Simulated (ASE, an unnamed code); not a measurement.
A thermal frame of FeAl (CsCl type), cell Al27Fe27, started from the crystal [in the CHGNet run: it stayed crystalline; mean temperature 289 K (target 300 K); density 5.72 g/cm³, volume -3 % from the start crystal's], from MD with the machine-learned potential CHGNet 0.3.0 in ASE at 300 K. Calculation: PBE (plane waves, PAW; the unnamed code).

- plane-wave cutoff = 420 eV
- k-points = one point, (1/4, 1/4, 1/4)
- Fermi-Dirac width = 0.086 eV
- spin = not polarised (a non-magnetic state was imposed; PBE's own ground state of ordered FeAl is ferromagnetic, unlike the real compound); no spin-orbit coupling

A check of the k-sampling: on the last frame of the same run a denser mesh moved the PBE forces by 0.037 eV/Å rms, the static pressure by -0.25 GPa and the free energy by -7 meV/atom. CHGNet's forces on these frames are only 0.76 times the DFT ones, so the atoms are displaced more than DFT's own dynamics would at this temperature.

```xyz
54
Lattice="8.6566 0.0000 0.0000 0.0000 8.6566 0.0000 0.0000 0.0000 8.6566" Properties=species:S:1:pos:R:3 pbc="T T T"
Al     1.4862     1.0840     1.2338
Fe     0.0503    -0.2681    -0.2001
Al     1.4628     1.1873     3.9626
Fe    -0.1027    -0.3687     2.5891
Al     1.4505     1.0836     7.0661
Fe    -0.0114    -0.2604     5.5462
Al     1.3865     3.8919     1.2344
Fe    -0.0157     2.3495    -0.2852
Al     1.4920     3.9452     4.0292
Fe    -0.0791     2.6203     2.5682
Al     1.2844     3.9759     7.0702
Fe    -0.0447     2.4762     5.5587
Al     1.4268     6.8129     1.1628
Fe     0.0086     5.3202    -0.2239
Al     1.2958     6.9866     4.0999
Fe     0.0670     5.3897     2.7228
Al     1.4025     6.9119     6.9302
Fe    -0.0389     5.4923     5.5365
Al     4.1810     1.0759     1.1661
Fe     2.8766    -0.4189    -0.2467
Al     4.2004     1.0250     3.9242
Fe     2.7579    -0.3716     2.6321
Al     4.1793     1.0560     6.9199
Fe     2.8757    -0.3720     5.4481
Al     4.3338     3.9571     1.2557
Fe     2.7385     2.6003    -0.1491
Al     4.3966     4.0399     4.1084
Fe     2.8459     2.6216     2.6527
Al     4.2428     4.0400     6.8918
Fe     2.8473     2.5738     5.5518
Al     4.3775     6.7829     1.1951
Fe     2.7639     5.4311    -0.2560
Al     4.3053     7.0362     4.1245
Fe     2.7320     5.4478     2.6710
Al     4.3360     6.8055     6.8544
Fe     2.7927     5.3943     5.5220
Al     7.2465     1.1574     1.2207
Fe     5.6094    -0.4531    -0.2964
Al     7.1315     1.1148     4.0661
Fe     5.7825    -0.3620     2.5187
Al     7.0894     1.0570     6.9629
Fe     5.6786    -0.2527     5.5436
Al     7.2356     4.0221     1.1574
Fe     5.5980     2.4945    -0.3657
Al     7.1305     3.8597     4.0659
Fe     5.7829     2.5434     2.4765
Al     7.2218     3.9826     6.7879
Fe     5.6240     2.4388     5.4643
Al     7.3511     6.8157     1.1658
Fe     5.7286     5.3022    -0.2547
Al     7.0814     7.0545     4.1979
Fe     5.8176     5.4950     2.6889
Al     7.1340     6.9691     7.1205
Fe     5.7443     5.3421     5.5025
```

### Question
Give the forces on all atoms (eV/Å), the static pressure (no kinetic part).

### Answer

```tsv
atom	Fx Fy Fz
Al1	-0.620 0.031 0.153
Fe2	-0.566 -0.433 -0.094
Al3	-0.878 -0.498 0.886
Fe4	0.635 0.453 0.311
Al5	0.508 -0.129 -1.242
Fe6	-0.270 0.153 0.097
Al7	-0.084 0.884 -0.282
Fe8	-0.588 1.390 0.251
Al9	-1.045 0.005 1.191
Fe10	0.347 -0.801 0.951
Al11	0.926 -0.369 -1.277
Fe12	0.483 -0.190 -0.491
Al13	-0.336 0.425 0.205
Fe14	-0.458 1.169 -0.458
Al15	0.578 -0.512 0.038
Fe16	-0.915 0.332 -0.160
Al17	-0.119 -0.188 0.251
Fe18	-0.175 -0.329 -0.451
Al19	0.751 0.072 0.071
Fe20	-0.003 -0.230 0.000
Al21	0.784 0.902 0.495
Fe22	0.686 -0.566 -0.416
Al23	0.016 0.218 0.487
Fe24	-1.033 0.607 0.763
Al25	-0.491 0.696 -0.396
Fe26	1.509 -0.290 -1.233
Al27	-1.007 -0.427 -0.854
Fe28	0.739 -0.475 -0.421
Al29	-0.015 -0.543 0.707
Fe30	-0.173 -0.055 -0.407
Al31	-0.853 -0.056 0.169
Fe32	0.735 -0.440 0.059
Al33	0.089 -1.726 -0.880
Fe34	1.011 0.196 0.075
Al35	-0.550 -0.060 0.593
Fe36	-0.093 0.380 -0.326
Al37	-0.912 -0.699 -0.723
Fe38	0.296 1.179 0.726
Al39	0.298 -0.002 -0.342
Fe40	-0.183 0.049 0.191
Al41	0.273 0.225 0.246
Fe42	0.119 -0.129 0.047
Al43	-0.495 -0.403 -0.081
Fe44	0.714 0.513 0.709
Al45	0.462 0.720 0.076
Fe46	-0.656 -0.361 1.120
Al47	-0.584 -0.465 1.424
Fe48	0.193 0.273 0.425
Al49	-1.191 -0.049 0.024
Fe50	0.270 0.588 -0.352
Al51	0.757 -1.176 -0.424
Fe52	-0.058 -0.146 -0.024
Al53	0.727 -1.004 -1.226
Fe54	0.445 1.287 -0.182
```
- static pressure (no kinetic part): -0.60 GPa
